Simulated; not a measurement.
## A computed series for Mg3Sb2: response to strain

Take Mg₃Sb₂ (space group P-3m1, No. 164; a = 4.596 Å, c = 7.272 Å) as the base. Axes: x lies along a and z along c of the hexagonal cell.

Strains are applied to the cell and any free atomic positions relax; under biaxial strain the out-of-plane vector relaxes too.

Levels (PAW, earlier PAW set): PBE (420 eV, no spin-orbit coupling); r2SCAN (500 eV, without spin-orbit coupling); HSE06 (420 eV, spin-orbit coupling left out); PBE+SOC (420 eV, spin-orbit coupling included).

Band gaps by level, all at the geometries relaxed with PBE:

| case | PBE | r2SCAN | HSE06 | PBE+SOC |
|---|---|---|---|---|
| base | 0.15 eV | 0.59 eV | 0.59 eV | zero |
| biaxial strain +1.36 %, plane normal [001], relaxed out of plane | zero | 0.45 eV | 0.45 eV | zero |
| uniaxial strain ε_zz = +0.90 % | 0.19 eV | 0.63 eV | 0.64 eV | 0.06 eV |
| tensor shear ε_xy = +0.46 % | 0.12 eV | 0.55 eV | 0.56 eV | zero |

Single points use the geometry relaxed with PBE. HSE06 gaps are upper bounds (no full band path). The spin-orbit shifts are approximate. Spin-orbit coupling, missing from the scalar runs, can matter with Sb. Stability against distortions was not tested. The runs without spin-orbit coupling are not spin-polarised. Gaps under 0.05 eV, about the width of the smearing, are given as zero. The zero or small gap of Mg3Sb2 can change with the level of theory.
